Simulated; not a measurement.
Base system: WC (space group P-6m2, No. 187; a = 2.898 Å, c = 2.828 Å).

The other end (x = 1) is WGe (space group P-6m2, No. 187; a hypothetical phase, not in the database extracts checked): 15.61 Å³/atom, gap zero; this end may not be an ambient phase.

Level of theory: Kohn–Sham DFT with the PBEsol functional, run with PAW and 420 eV plane waves, no spin-orbit coupling.

The change: Ge replaces 66.7 % of the C, ordered in a cell of 6 atoms (starting symmetry P-62m) and fully relaxed.

Tabulated Pauling electronegativity and covalent radius: C 2.55, 0.76 Å; Ge 2.01, 1.20 Å.

Starting cell:

```xyz
6
Lattice="0.0000 0.0000 -3.1213 -4.7990 -2.7707 0.0000 0.0000 5.5414 0.0000" Properties=species:S:1:pos:R:3 pbc="T T T"
W      0.0000     0.0000     0.0000
W     -1.5997     2.7707     0.0000
W     -3.1993     0.0000     0.0000
Ge    -3.1993     3.6943    -1.5606
Ge     0.0000     3.6943    -1.5606
C     -1.5997     0.9236    -1.5606
```

How does this affect the mean first-shell distances?

The mean first-shell distances is C–W 2.235 Å (end compound 2.191 Å), Ge–W 2.542 Å (end compound 2.562 Å).

Predict the new mixing energy.

The mixing energy comes out as +0.20 eV/atom (to 0.01 eV only: unlike meshes or grids) (against an end that may be hypothetical).

Each cell is one ordered arrangement of few atoms, which overstates ordering effects compared with a random alloy. No phonon test of stability was made. All final runs are without spin polarisation.
